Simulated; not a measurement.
Starting geometry of a relaxation of a model of amorphous Si88 on germanium (001), as an ab initio quench left it, thermal displacements included (the thermostat lags, so the frame can be far hotter than the set 300 K). It is a model cell: composition and starting density were chosen by hand.

```yaml
crystal:
  lattice:
    - [12.21880, 0.00000, 0.00000]
    - [0.00000, 12.21880, 0.00000]
    - [0.00000, 0.00000, 24.59520]
  atoms:
    - { symbol: Ge, position: [0.16225, 0.96949, 0.00045] }
    - { symbol: Ge, position: [0.14924, 0.33160, 0.99685] }
    - { symbol: Ge, position: [0.18945, 0.63396, 0.03097] }
    - { symbol: Ge, position: [0.51394, 0.98838, 0.00394] }
    - { symbol: Ge, position: [0.49623, 0.31379, 0.01113] }
    - { symbol: Ge, position: [0.50628, 0.64782, 0.00717] }
    - { symbol: Ge, position: [0.83459, 0.99434, 0.01052] }
    - { symbol: Ge, position: [0.80677, 0.34102, 0.00173] }
    - { symbol: Ge, position: [0.84599, 0.64899, 0.01562] }
    - { symbol: Ge, position: [0.00340, 0.00971, 0.06820] }
    - { symbol: Ge, position: [0.99135, 0.33464, 0.06222] }
    - { symbol: Ge, position: [0.00646, 0.66339, 0.07640] }
    - { symbol: Ge, position: [0.32737, 0.99751, 0.06181] }
    - { symbol: Ge, position: [0.32040, 0.33491, 0.06931] }
    - { symbol: Ge, position: [0.35284, 0.66435, 0.07716] }
    - { symbol: Ge, position: [0.67318, 0.00239, 0.06635] }
    - { symbol: Ge, position: [0.65218, 0.33371, 0.06988] }
    - { symbol: Ge, position: [0.67354, 0.66948, 0.06732] }
    - { symbol: Ge, position: [0.00000, 0.16663, 0.12929] }
    - { symbol: Ge, position: [0.00000, 0.49997, 0.12929] }
    - { symbol: Ge, position: [0.00000, 0.83331, 0.12929] }
    - { symbol: Ge, position: [0.33334, 0.16663, 0.12929] }
    - { symbol: Ge, position: [0.33334, 0.49997, 0.12929] }
    - { symbol: Ge, position: [0.33334, 0.83331, 0.12929] }
    - { symbol: Ge, position: [0.66668, 0.16663, 0.12929] }
    - { symbol: Ge, position: [0.66668, 0.49997, 0.12929] }
    - { symbol: Ge, position: [0.66668, 0.83331, 0.12929] }
    - { symbol: Ge, position: [0.16663, 0.16663, 0.18784] }
    - { symbol: Ge, position: [0.16663, 0.49997, 0.18784] }
    - { symbol: Ge, position: [0.16663, 0.83331, 0.18784] }
    - { symbol: Ge, position: [0.49997, 0.16663, 0.18784] }
    - { symbol: Ge, position: [0.49997, 0.49997, 0.18784] }
    - { symbol: Ge, position: [0.49997, 0.83331, 0.18784] }
    - { symbol: Ge, position: [0.83331, 0.16663, 0.18784] }
    - { symbol: Ge, position: [0.83331, 0.49997, 0.18784] }
    - { symbol: Ge, position: [0.83331, 0.83331, 0.18784] }
    - { symbol: Ge, position: [0.16663, 0.00000, 0.24639] }
    - { symbol: Ge, position: [0.16663, 0.33334, 0.24639] }
    - { symbol: Ge, position: [0.16663, 0.66668, 0.24639] }
    - { symbol: Ge, position: [0.49997, 0.00000, 0.24639] }
    - { symbol: Ge, position: [0.49997, 0.33334, 0.24639] }
    - { symbol: Ge, position: [0.49997, 0.66668, 0.24639] }
    - { symbol: Ge, position: [0.83331, 0.00000, 0.24639] }
    - { symbol: Ge, position: [0.83331, 0.33334, 0.24639] }
    - { symbol: Ge, position: [0.83331, 0.66668, 0.24639] }
    - { symbol: Ge, position: [0.00000, 0.00000, 0.30494] }
    - { symbol: Ge, position: [0.00000, 0.33334, 0.30494] }
    - { symbol: Ge, position: [0.00000, 0.66668, 0.30494] }
    - { symbol: Ge, position: [0.33334, 0.00000, 0.30494] }
    - { symbol: Ge, position: [0.33334, 0.33334, 0.30494] }
    - { symbol: Ge, position: [0.33334, 0.66668, 0.30494] }
    - { symbol: Ge, position: [0.66668, 0.00000, 0.30494] }
    - { symbol: Ge, position: [0.66668, 0.33334, 0.30494] }
    - { symbol: Ge, position: [0.66668, 0.66668, 0.30494] }
    - { symbol: Ge, position: [0.99727, 0.16894, 0.36329] }
    - { symbol: Ge, position: [0.01893, 0.49757, 0.36364] }
    - { symbol: Ge, position: [0.99427, 0.83675, 0.36576] }
    - { symbol: Ge, position: [0.33654, 0.15701, 0.37005] }
    - { symbol: Ge, position: [0.34806, 0.50286, 0.36993] }
    - { symbol: Ge, position: [0.34092, 0.83561, 0.36616] }
    - { symbol: Ge, position: [0.67308, 0.17612, 0.36590] }
    - { symbol: Ge, position: [0.68284, 0.49827, 0.36658] }
    - { symbol: Ge, position: [0.67789, 0.82798, 0.35900] }
    - { symbol: Ge, position: [0.15864, 0.16596, 0.42567] }
    - { symbol: Ge, position: [0.18183, 0.50117, 0.43126] }
    - { symbol: Ge, position: [0.15624, 0.82597, 0.42404] }
    - { symbol: Ge, position: [0.51051, 0.15967, 0.43234] }
    - { symbol: Ge, position: [0.51507, 0.51732, 0.43694] }
    - { symbol: Ge, position: [0.52502, 0.83217, 0.42730] }
    - { symbol: Ge, position: [0.83366, 0.16917, 0.43468] }
    - { symbol: Ge, position: [0.85145, 0.49690, 0.42227] }
    - { symbol: Ge, position: [0.83588, 0.82955, 0.42278] }
    - { symbol: Si, position: [0.34861, 0.83131, 0.90631] }
    - { symbol: Si, position: [0.87641, 0.34621, 0.48166] }
    - { symbol: Si, position: [0.42914, 0.01756, 0.64743] }
    - { symbol: Si, position: [0.12052, 0.04569, 0.91586] }
    - { symbol: Si, position: [0.68360, 0.48459, 0.89748] }
    - { symbol: Si, position: [0.11737, 0.66555, 0.57577] }
    - { symbol: Si, position: [0.73873, 0.43357, 0.53198] }
    - { symbol: Si, position: [0.02594, 0.31364, 0.55046] }
    - { symbol: Si, position: [0.16940, 0.29207, 0.70983] }
    - { symbol: Si, position: [0.24328, 0.73597, 0.63385] }
    - { symbol: Si, position: [0.71974, 0.95725, 0.86006] }
    - { symbol: Si, position: [0.28568, 0.99969, 0.86387] }
    - { symbol: Si, position: [0.79314, 0.15005, 0.71080] }
    - { symbol: Si, position: [0.60664, 0.14367, 0.73771] }
    - { symbol: Si, position: [0.49203, 0.61621, 0.79712] }
    - { symbol: Si, position: [0.51718, 0.81926, 0.95236] }
    - { symbol: Si, position: [0.01062, 0.83089, 0.68552] }
    - { symbol: Si, position: [0.88143, 0.47660, 0.71861] }
    - { symbol: Si, position: [0.83676, 0.07183, 0.91613] }
    - { symbol: Si, position: [0.11781, 0.46770, 0.60724] }
    - { symbol: Si, position: [0.31700, 0.18971, 0.74214] }
    - { symbol: Si, position: [0.71466, 0.21122, 0.92978] }
    - { symbol: Si, position: [0.09160, 0.50338, 0.83086] }
    - { symbol: Si, position: [0.38211, 0.27881, 0.81667] }
    - { symbol: Si, position: [0.17442, 0.99268, 0.47485] }
    - { symbol: Si, position: [0.44104, 0.11662, 0.86245] }
    - { symbol: Si, position: [0.14865, 0.70333, 0.71514] }
    - { symbol: Si, position: [0.50442, 0.76633, 0.56648] }
    - { symbol: Si, position: [0.30384, 0.02626, 0.54428] }
    - { symbol: Si, position: [0.49303, 0.41483, 0.76941] }
    - { symbol: Si, position: [0.16228, 0.67688, 0.80871] }
    - { symbol: Si, position: [0.53127, 0.15579, 0.95007] }
    - { symbol: Si, position: [0.31379, 0.22338, 0.54914] }
    - { symbol: Si, position: [0.75033, 0.63577, 0.53176] }
    - { symbol: Si, position: [0.07740, 0.00700, 0.56189] }
    - { symbol: Si, position: [0.08018, 0.73962, 0.88654] }
    - { symbol: Si, position: [0.17471, 0.31277, 0.49243] }
    - { symbol: Si, position: [0.98631, 0.90116, 0.88739] }
    - { symbol: Si, position: [0.20028, 0.78652, 0.97011] }
    - { symbol: Si, position: [0.05765, 0.53117, 0.69102] }
    - { symbol: Si, position: [0.90559, 0.76589, 0.75365] }
    - { symbol: Si, position: [0.81753, 0.90310, 0.57089] }
    - { symbol: Si, position: [0.44955, 0.92368, 0.73738] }
    - { symbol: Si, position: [0.59128, 0.99505, 0.47486] }
    - { symbol: Si, position: [0.49960, 0.24337, 0.52621] }
    - { symbol: Si, position: [0.54940, 0.50157, 0.61711] }
    - { symbol: Si, position: [0.98211, 0.15207, 0.60218] }
    - { symbol: Si, position: [0.54119, 0.43210, 0.52453] }
    - { symbol: Si, position: [0.69426, 0.75990, 0.59586] }
    - { symbol: Si, position: [0.34075, 0.48910, 0.90654] }
    - { symbol: Si, position: [0.93216, 0.11230, 0.76981] }
    - { symbol: Si, position: [0.22520, 0.36635, 0.85600] }
    - { symbol: Si, position: [0.90233, 0.66292, 0.47331] }
    - { symbol: Si, position: [0.49495, 0.73477, 0.72338] }
    - { symbol: Si, position: [0.10162, 0.23958, 0.90369] }
    - { symbol: Si, position: [0.47016, 0.19761, 0.67795] }
    - { symbol: Si, position: [0.48606, 0.95705, 0.55406] }
    - { symbol: Si, position: [0.99958, 0.57407, 0.91263] }
    - { symbol: Si, position: [0.76757, 0.34191, 0.69211] }
    - { symbol: Si, position: [0.74562, 0.32521, 0.84941] }
    - { symbol: Si, position: [0.65151, 0.30716, 0.76773] }
    - { symbol: Si, position: [0.67814, 0.78839, 0.89798] }
    - { symbol: Si, position: [0.55970, 0.01454, 0.80253] }
    - { symbol: Si, position: [0.84272, 0.50118, 0.94756] }
    - { symbol: Si, position: [0.10785, 0.66272, 0.48357] }
    - { symbol: Si, position: [0.17302, 0.50963, 0.95957] }
    - { symbol: Si, position: [0.66461, 0.67396, 0.68789] }
    - { symbol: Si, position: [0.59845, 0.15284, 0.59704] }
    - { symbol: Si, position: [0.92703, 0.21750, 0.85884] }
    - { symbol: Si, position: [0.43519, 0.39933, 0.67480] }
    - { symbol: Si, position: [0.99328, 0.81934, 0.59205] }
    - { symbol: Si, position: [0.04423, 0.38767, 0.75732] }
    - { symbol: Si, position: [0.78488, 0.97797, 0.48066] }
    - { symbol: Si, position: [0.27342, 0.99461, 0.76785] }
    - { symbol: Si, position: [0.78140, 0.61662, 0.76118] }
    - { symbol: Si, position: [0.67528, 0.34032, 0.60839] }
    - { symbol: Si, position: [0.34339, 0.66490, 0.85360] }
    - { symbol: Si, position: [0.80056, 0.08089, 0.61599] }
    - { symbol: Si, position: [0.22868, 0.94199, 0.62195] }
    - { symbol: Si, position: [0.26538, 0.34470, 0.62769] }
    - { symbol: Si, position: [0.67677, 0.63657, 0.83663] }
    - { symbol: Si, position: [0.04579, 0.16122, 0.69075] }
    - { symbol: Si, position: [0.13319, 0.99021, 0.70384] }
    - { symbol: Si, position: [0.55801, 0.67875, 0.48444] }
    - { symbol: Si, position: [0.84401, 0.82341, 0.95922] }
    - { symbol: Si, position: [0.42162, 0.66612, 0.63961] }
    - { symbol: Si, position: [0.88948, 0.93276, 0.80631] }
    - { symbol: Si, position: [0.51816, 0.47630, 0.95783] }
```

Method: PBE, scalar-relativistic without spin-orbit coupling (plane waves to 420 eV, PAW). Sampling: the zone centre alone; Fermi-Dirac width 0.05 eV; no spin polarisation. The cell may change along c alone.

Neighbours within Ge-Ge 2.76 Å, Ge-Si 2.77 Å, Si-Si 2.68 Å count as bonded.

What does the relaxation do?

The energy falls by 64 meV/atom in 14 steps, and the largest force component goes from 1.93 to 0.007 eV/Å. The calculation finished and met its thresholds. The volume changes by -2.8 %, to 3569.4 Å³ (the energy change holds a step of up to some meV/atom where a fresh plane-wave basis is taken at the new cell). Stress components of up to 0.7 GPa stay. Mean coordination at one set of cut-offs (metal atoms count anions alone where O, N, F or Cl are present; crystal and film together): Ge 4.00 to 4.00, Si 3.98 to 4.00. A later run seeded with moments lost them.

Which 12 atoms move most, and how (Å, apart from the cell's own change and a common shift)?


| atom | dx | dy | dz |
|---|---|---|---|
| Si139 | 0.44 | 0.83 | 0.14 |
| Si113 | -0.60 | 0.54 | -0.28 |
| Si118 | -0.53 | -0.17 | -0.17 |
| Si148 | -0.12 | 0.45 | 0.29 |
| Si140 | 0.13 | 0.48 | -0.01 |
| Si154 | -0.14 | -0.43 | 0.01 |
| Si142 | -0.31 | -0.27 | -0.08 |
| Si133 | -0.12 | 0.33 | 0.20 |
| Si81 | -0.18 | -0.32 | -0.07 |
| Si92 | -0.26 | 0.02 | -0.27 |
| Si151 | 0.30 | -0.13 | 0.15 |
| Si130 | 0.20 | -0.26 | -0.08 |
